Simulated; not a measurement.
**Computed paths: Ir vacancy in NbIr3 (Pm-3m), neutral cell**

System: Ir vacancy in NbIr3 (Pm-3m) (neutral cell). The numbers are results of PBE, PAW (plane waves to 420 eV), not measurements.

32-site cell at the relaxed PBE lattice, a 2×2×2 k-point mesh shifted by half a step, smearing 0.10 eV, spin-restricted, no finite-size correction. Energies are static. Spin-orbit coupling is left out. Forms of the defect that were not tried may lie lower.

Barriers: single points on a 4×4×4 k-point mesh shifted by half a step at the bands' geometries (they differ from the bands' own by up to 0.16 eV, and are uncertain by about as much).

```csv
Route,Start site over the lowest site run (eV),Hop (Å),Forward barrier (eV),Backward barrier (eV),Neighbours at the start,Neighbours at the saddle,Saddle order,"Forward, on the band's own sampling (eV)"
one Nb neighbour of the other sublattice jumps into the vacancy and becomes an antisite,0.00,2.32,2.15,0.88,"4 Ir at 2.74, 2 Ir at 2.77, 4 Ir at 2.80, Ir at 2.84 Å","4 Ir at 2.52, 2 Ir at 3.12; 2 Nb at 3.10 Å","not checked, on a symmetry element",2.24
one Ir atom jumps into the vacancy from a nearby Ir site,0.00,2.77,2.81,2.81,"4 Ir at 2.77, 3 Ir at 2.78; 2 Nb at 2.74, 2 Nb at 2.77 Å","2 Ir at 2.54, 2 Ir at 3.03, 2 Ir at 3.10; 2 Nb at 2.56 Å","not checked, on a symmetry element",2.85
```

Paths come from CI-NEB runs. Of the routes that converged and passed our checks, the lowest saddle point lies 2.15 eV above the lowest of the sites run (one Nb neighbour of the other sublattice jumps into the vacancy and becomes an antisite); other sites, such as split forms, and other routes may lie lower. A band can be held on a symmetry element, so unchecked saddle points there may be too high.
